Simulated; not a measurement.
Band offset of BeTe/MgSe (110) on Ge by the potential line-up, from a (110) superlattice of 7 layers of BeTe and 7 of MgSe (both in the zinc blende type), in-plane lattice that of Ge; the cell holds Be7Te7Mg7Se7 (MgSe held in this type, which need not be the stable form); the substrate's cell, relaxed on its own mesh, departs from cubic by 0.3 %. Offsets are the edge of MgSe less that of BeTe.

Methods: PBE (plane waves to 420 eV, PAW); HSE06 (plane waves to 420 eV, PAW); HSE06 with spin-orbit coupling (plane waves to 420 eV, PAW). Geometries and values that name no level are of the first. Values not marked SOC have no spin–orbit coupling. Its k-point mesh 6×4×1, Fermi–Dirac width 0.01 eV. HSE06 ran on meshes of its own (4×3×1, 5×4×5); its edges and gaps are taken over the mesh and over extra points off it, mostly where PBE has its edges.

| quantity (eV) | BeTe | MgSe |
|---|---|---|
| valence edge over the bulk's mean potential (HSE06) | 0.400 | 0.059 |
| conduction edge over the same (HSE06) | 3.040 | 3.464 |

In the superlattice the mean electrostatic potential energy in MgSe lies -1.160 eV against that in BeTe (PBE).

Q: Work out the offsets and the type of alignment.

A: Valence: 0.059 − (0.400) + (-1.160) = -1.50 eV. Conduction: 3.464 − (3.040) + (-1.160) = -0.74 eV. The junction is type II (staggered).
